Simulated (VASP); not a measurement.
**GaP: energy against strain**

GaP (zinc blende, F-43m, 20.808 Å³/atom at zero strain, slightly below PBE's own equilibrium volume, hence a linear term in the energy; cube axes along x, y and z) under a strain ε along a cube axis (axis z), the other axes held. PBE in VASP (plane waves, PAW), 480 eV, 10×10×10 Γ-centred mesh, Gaussian smearing 0.05 eV; ions are relaxed within the symmetry of each cell.

Here s stands for strain and y for E less E0.

```csv
strain (%),E less E0 (meV/atom)
-3.00,?
-1.50,2.29
-1.00,1.11
-0.50,0.35
0.00,0.00
0.50,0.07
1.00,0.53
1.50,1.40
```

The 7 complete rows are fitted with a parabola, y against s. Least squares gives y = 0.003 - 0.2936·s + 0.8186·s². Residuals (row less fit): 0.005, -0.005, -0.004, -0.003, 0.009, 0.002, -0.004; standard error 0.007 (degrees of freedom: 4). Twice the quadratic coefficient over the volume, 2 × 0.8186 meV × 10⁴ × 0.1602 / 20.808 Å³, is the elastic constant C11 = 126 ± 0.5 GPa.

### Question
Estimate the missing y (s = -3.00); what did the run itself give?

### Answer
y = 0.003 - 0.2936 × (-3.0) + 0.8186 × (-3.0)² = 8.251 meV/atom. The calculation gives 8.38 meV/atom, 0.129 meV/atom above the prediction (1.5 % of the range of y in the table). The row lies outside the fitted rows, so this is an extrapolation. From the scatter of the fitted rows alone, a prediction at this place has a standard error of 0.026 meV/atom, so the miss is 5.0 times that.

One order more, fitted to all 13 runs of the series, follows each within 0.01, so the miss is the next term of a smooth law. Rows are the converged runs of the series near zero and its far end; series whose fitted rows scatter by over a few per cent of the range, as at a crossing or softening among them, aren't shown in this form. Most that stay on the fit to the last digits aren't either.
